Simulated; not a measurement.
Start of a relaxation of (BeTe)11/(ZnSe)9 zinc blende (001) superlattice on GaAs:

```yaml
crystal:
  lattice:
    - [4.06417, 0.00000, 0.00000]
    - [0.00000, 4.06417, 0.00000]
    - [0.00000, 0.00000, 56.50093]
  atoms:
    - { symbol: Be, position: [0.00000, 0.00000, 0.00000] }
    - { symbol: Te, position: [0.50000, 0.00000, 0.02473] }
    - { symbol: Be, position: [0.50000, 0.50000, 0.04946] }
    - { symbol: Te, position: [0.00000, 0.50000, 0.07419] }
    - { symbol: Be, position: [0.00000, 0.00000, 0.09892] }
    - { symbol: Te, position: [0.50000, 0.00000, 0.12365] }
    - { symbol: Be, position: [0.50000, 0.50000, 0.14838] }
    - { symbol: Te, position: [0.00000, 0.50000, 0.17311] }
    - { symbol: Be, position: [0.00000, 0.00000, 0.19784] }
    - { symbol: Te, position: [0.50000, 0.00000, 0.22257] }
    - { symbol: Be, position: [0.50000, 0.50000, 0.24730] }
    - { symbol: Te, position: [0.00000, 0.50000, 0.27203] }
    - { symbol: Be, position: [0.00000, 0.00000, 0.29676] }
    - { symbol: Te, position: [0.50000, 0.00000, 0.32148] }
    - { symbol: Be, position: [0.50000, 0.50000, 0.34621] }
    - { symbol: Te, position: [0.00000, 0.50000, 0.37094] }
    - { symbol: Be, position: [0.00000, 0.00000, 0.39567] }
    - { symbol: Te, position: [0.50000, 0.00000, 0.42040] }
    - { symbol: Be, position: [0.50000, 0.50000, 0.44513] }
    - { symbol: Te, position: [0.00000, 0.50000, 0.46986] }
    - { symbol: Be, position: [0.00000, 0.00000, 0.49459] }
    - { symbol: Te, position: [0.50000, 0.00000, 0.51932] }
    - { symbol: Zn, position: [0.50000, 0.50000, 0.54435] }
    - { symbol: Se, position: [0.00000, 0.50000, 0.56968] }
    - { symbol: Zn, position: [0.00000, 0.00000, 0.59501] }
    - { symbol: Se, position: [0.50000, 0.00000, 0.62034] }
    - { symbol: Zn, position: [0.50000, 0.50000, 0.64567] }
    - { symbol: Se, position: [0.00000, 0.50000, 0.67100] }
    - { symbol: Zn, position: [0.00000, 0.00000, 0.69633] }
    - { symbol: Se, position: [0.50000, 0.00000, 0.72166] }
    - { symbol: Zn, position: [0.50000, 0.50000, 0.74700] }
    - { symbol: Se, position: [0.00000, 0.50000, 0.77233] }
    - { symbol: Zn, position: [0.00000, 0.00000, 0.79766] }
    - { symbol: Se, position: [0.50000, 0.00000, 0.82299] }
    - { symbol: Zn, position: [0.50000, 0.50000, 0.84832] }
    - { symbol: Se, position: [0.00000, 0.50000, 0.87365] }
    - { symbol: Zn, position: [0.00000, 0.00000, 0.89898] }
    - { symbol: Se, position: [0.50000, 0.00000, 0.92431] }
    - { symbol: Zn, position: [0.50000, 0.50000, 0.94964] }
    - { symbol: Se, position: [0.00000, 0.50000, 0.97497] }
```

Calculation: PBE (plane waves to 420 eV, PAW). No spin–orbit coupling. Its k-point mesh 6×6×1, Fermi–Dirac width 0.01 eV.

Held fixed: cell quantities a, b, angles; free forces relaxed under 0.02 eV/Å.

Problem. What does it relax into, and how much energy is released?

Solution. The energy falls by 0.306 eV, and the end has space group Pmm2, which the start had and the run cannot lower.

```yaml
crystal:
  lattice:
    - [4.06417, 0.00000, 0.00000]
    - [0.00000, 4.06417, 0.00000]
    - [0.00000, 0.00000, 56.50662]
  atoms:
    - { symbol: Be, position: [0.00000, 0.00000, 0.99775] }
    - { symbol: Te, position: [0.50000, 0.00000, 0.02254] }
    - { symbol: Be, position: [0.50000, 0.50000, 0.04728] }
    - { symbol: Te, position: [0.00000, 0.50000, 0.07208] }
    - { symbol: Be, position: [0.00000, 0.00000, 0.09688] }
    - { symbol: Te, position: [0.50000, 0.00000, 0.12167] }
    - { symbol: Be, position: [0.50000, 0.50000, 0.14645] }
    - { symbol: Te, position: [0.00000, 0.50000, 0.17122] }
    - { symbol: Be, position: [0.00000, 0.00000, 0.19600] }
    - { symbol: Te, position: [0.50000, 0.00000, 0.22077] }
    - { symbol: Be, position: [0.50000, 0.50000, 0.24553] }
    - { symbol: Te, position: [0.00000, 0.50000, 0.27029] }
    - { symbol: Be, position: [0.00000, 0.00000, 0.29505] }
    - { symbol: Te, position: [0.50000, 0.00000, 0.31980] }
    - { symbol: Be, position: [0.50000, 0.50000, 0.34455] }
    - { symbol: Te, position: [0.00000, 0.50000, 0.36930] }
    - { symbol: Be, position: [0.00000, 0.00000, 0.39404] }
    - { symbol: Te, position: [0.50000, 0.00000, 0.41877] }
    - { symbol: Be, position: [0.50000, 0.50000, 0.44350] }
    - { symbol: Te, position: [0.00000, 0.50000, 0.46823] }
    - { symbol: Be, position: [0.00000, 0.00000, 0.49304] }
    - { symbol: Te, position: [0.50000, 0.00000, 0.51740] }
    - { symbol: Zn, position: [0.50000, 0.50000, 0.54688] }
    - { symbol: Se, position: [0.00000, 0.50000, 0.57215] }
    - { symbol: Zn, position: [0.00000, 0.00000, 0.59753] }
    - { symbol: Se, position: [0.50000, 0.00000, 0.62281] }
    - { symbol: Zn, position: [0.50000, 0.50000, 0.64811] }
    - { symbol: Se, position: [0.00000, 0.50000, 0.67339] }
    - { symbol: Zn, position: [0.00000, 0.00000, 0.69868] }
    - { symbol: Se, position: [0.50000, 0.00000, 0.72396] }
    - { symbol: Zn, position: [0.50000, 0.50000, 0.74925] }
    - { symbol: Se, position: [0.00000, 0.50000, 0.77454] }
    - { symbol: Zn, position: [0.00000, 0.00000, 0.79982] }
    - { symbol: Se, position: [0.50000, 0.00000, 0.82512] }
    - { symbol: Zn, position: [0.50000, 0.50000, 0.85041] }
    - { symbol: Se, position: [0.00000, 0.50000, 0.87571] }
    - { symbol: Zn, position: [0.00000, 0.00000, 0.90099] }
    - { symbol: Se, position: [0.50000, 0.00000, 0.92629] }
    - { symbol: Zn, position: [0.50000, 0.50000, 0.95153] }
    - { symbol: Se, position: [0.00000, 0.50000, 0.97711] }
```
